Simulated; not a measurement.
A structure of (SrTiO3)4/(SrZrO3)4 cubic perovskite (001) superlattice on SrTiO3 -2.0% (SrZrO3 held in this type, which need not be the stable form; untilted and non-polar, as the cell's symmetry holds it, where a distortion can lie lower) off equilibrium:

```yaml
crystal:
  lattice:
    - [3.85774, 0.00000, 0.00000]
    - [0.00000, 3.85774, 0.00000]
    - [0.00000, 0.00000, 33.49528]
  atoms:
    - { symbol: Sr, position: [0.00000, 0.00000, 0.00000] }
    - { symbol: O, position: [0.50000, 0.50000, 0.00000] }
    - { symbol: Ti, position: [0.50000, 0.50000, 0.05958] }
    - { symbol: O, position: [0.50000, 0.00000, 0.05958] }
    - { symbol: O, position: [0.00000, 0.50000, 0.05958] }
    - { symbol: Sr, position: [0.00000, 0.00000, 0.11917] }
    - { symbol: O, position: [0.50000, 0.50000, 0.11917] }
    - { symbol: Ti, position: [0.50000, 0.50000, 0.17875] }
    - { symbol: O, position: [0.50000, 0.00000, 0.17875] }
    - { symbol: O, position: [0.00000, 0.50000, 0.17875] }
    - { symbol: Sr, position: [0.00000, 0.00000, 0.23834] }
    - { symbol: O, position: [0.50000, 0.50000, 0.23834] }
    - { symbol: Ti, position: [0.50000, 0.50000, 0.29792] }
    - { symbol: O, position: [0.50000, 0.00000, 0.29792] }
    - { symbol: O, position: [0.00000, 0.50000, 0.29792] }
    - { symbol: Sr, position: [0.00000, 0.00000, 0.35751] }
    - { symbol: O, position: [0.50000, 0.50000, 0.35751] }
    - { symbol: Ti, position: [0.50000, 0.50000, 0.41709] }
    - { symbol: O, position: [0.50000, 0.00000, 0.41709] }
    - { symbol: O, position: [0.00000, 0.50000, 0.41709] }
    - { symbol: Sr, position: [0.00000, 0.00000, 0.47667] }
    - { symbol: O, position: [0.50000, 0.50000, 0.47667] }
    - { symbol: Zr, position: [0.50000, 0.50000, 0.54209] }
    - { symbol: O, position: [0.50000, 0.00000, 0.54209] }
    - { symbol: O, position: [0.00000, 0.50000, 0.54209] }
    - { symbol: Sr, position: [0.00000, 0.00000, 0.60751] }
    - { symbol: O, position: [0.50000, 0.50000, 0.60751] }
    - { symbol: Zr, position: [0.50000, 0.50000, 0.67292] }
    - { symbol: O, position: [0.50000, 0.00000, 0.67292] }
    - { symbol: O, position: [0.00000, 0.50000, 0.67292] }
    - { symbol: Sr, position: [0.00000, 0.00000, 0.73834] }
    - { symbol: O, position: [0.50000, 0.50000, 0.73834] }
    - { symbol: Zr, position: [0.50000, 0.50000, 0.80375] }
    - { symbol: O, position: [0.50000, 0.00000, 0.80375] }
    - { symbol: O, position: [0.00000, 0.50000, 0.80375] }
    - { symbol: Sr, position: [0.00000, 0.00000, 0.86917] }
    - { symbol: O, position: [0.50000, 0.50000, 0.86917] }
    - { symbol: Zr, position: [0.50000, 0.50000, 0.93458] }
    - { symbol: O, position: [0.50000, 0.00000, 0.93458] }
    - { symbol: O, position: [0.00000, 0.50000, 0.93458] }
```

Computed with PBE (plane waves to 420 eV, PAW). Spin–orbit coupling is left out; the runs are not spin-polarised. Its k-point mesh 6×6×1, Fermi–Dirac width 0.01 eV.

**Question.** What forces act on the atoms (eV/Å, in the order given), and what is the pressure?

**Answer.** 
```json
[
 {"atom": "Sr1", "Fx": "0.000", "Fy": "0.000", "Fz": "0.195"},
 {"atom": "O2", "Fx": "0.000", "Fy": "0.000", "Fz": "-0.077"},
 {"atom": "Ti3", "Fx": "0.000", "Fy": "0.000", "Fz": "-0.141"},
 {"atom": "O4", "Fx": "0.000", "Fy": "0.000", "Fz": "-0.022"},
 {"atom": "O5", "Fx": "0.000", "Fy": "0.000", "Fz": "-0.022"},
 {"atom": "Sr6", "Fx": "0.000", "Fy": "0.000", "Fz": "0.023"},
 {"atom": "O7", "Fx": "0.000", "Fy": "0.000", "Fz": "0.031"},
 {"atom": "Ti8", "Fx": "0.000", "Fy": "0.000", "Fz": "-0.002"},
 {"atom": "O9", "Fx": "0.000", "Fy": "0.000", "Fz": "-0.002"},
 {"atom": "O10", "Fx": "0.000", "Fy": "0.000", "Fz": "-0.002"},
 {"atom": "Sr11", "Fx": "0.000", "Fy": "0.000", "Fz": "0.000"},
 {"atom": "O12", "Fx": "0.000", "Fy": "0.000", "Fz": "0.000"},
 {"atom": "Ti13", "Fx": "0.000", "Fy": "0.000", "Fz": "0.002"},
 {"atom": "O14", "Fx": "0.000", "Fy": "0.000", "Fz": "0.002"},
 {"atom": "O15", "Fx": "0.000", "Fy": "0.000", "Fz": "0.002"},
 {"atom": "Sr16", "Fx": "0.000", "Fy": "0.000", "Fz": "-0.023"},
 {"atom": "O17", "Fx": "0.000", "Fy": "0.000", "Fz": "-0.031"},
 {"atom": "Ti18", "Fx": "0.000", "Fy": "0.000", "Fz": "0.141"},
 {"atom": "O19", "Fx": "0.000", "Fy": "0.000", "Fz": "0.022"},
 {"atom": "O20", "Fx": "0.000", "Fy": "0.000", "Fz": "0.022"},
 {"atom": "Sr21", "Fx": "0.000", "Fy": "0.000", "Fz": "-0.195"},
 {"atom": "O22", "Fx": "0.000", "Fy": "0.000", "Fz": "0.077"},
 {"atom": "Zr23", "Fx": "0.000", "Fy": "0.000", "Fz": "0.103"},
 {"atom": "O24", "Fx": "0.000", "Fy": "0.000", "Fz": "0.016"},
 {"atom": "O25", "Fx": "0.000", "Fy": "0.000", "Fz": "0.016"},
 {"atom": "Sr26", "Fx": "0.000", "Fy": "0.000", "Fz": "-0.017"},
 {"atom": "O27", "Fx": "0.000", "Fy": "0.000", "Fz": "-0.025"},
 {"atom": "Zr28", "Fx": "0.000", "Fy": "0.000", "Fz": "0.000"},
 {"atom": "O29", "Fx": "0.000", "Fy": "0.000", "Fz": "0.001"},
 {"atom": "O30", "Fx": "0.000", "Fy": "0.000", "Fz": "0.001"},
 {"atom": "Sr31", "Fx": "0.000", "Fy": "0.000", "Fz": "0.000"},
 {"atom": "O32", "Fx": "0.000", "Fy": "0.000", "Fz": "0.000"},
 {"atom": "Zr33", "Fx": "0.000", "Fy": "0.000", "Fz": "0.000"},
 {"atom": "O34", "Fx": "0.000", "Fy": "0.000", "Fz": "-0.001"},
 {"atom": "O35", "Fx": "0.000", "Fy": "0.000", "Fz": "-0.001"},
 {"atom": "Sr36", "Fx": "0.000", "Fy": "0.000", "Fz": "0.017"},
 {"atom": "O37", "Fx": "0.000", "Fy": "0.000", "Fz": "0.025"},
 {"atom": "Zr38", "Fx": "0.000", "Fy": "0.000", "Fz": "-0.103"},
 {"atom": "O39", "Fx": "0.000", "Fy": "0.000", "Fz": "-0.016"},
 {"atom": "O40", "Fx": "0.000", "Fy": "0.000", "Fz": "-0.016"}
]
```

Pressure: 16.13 GPa.
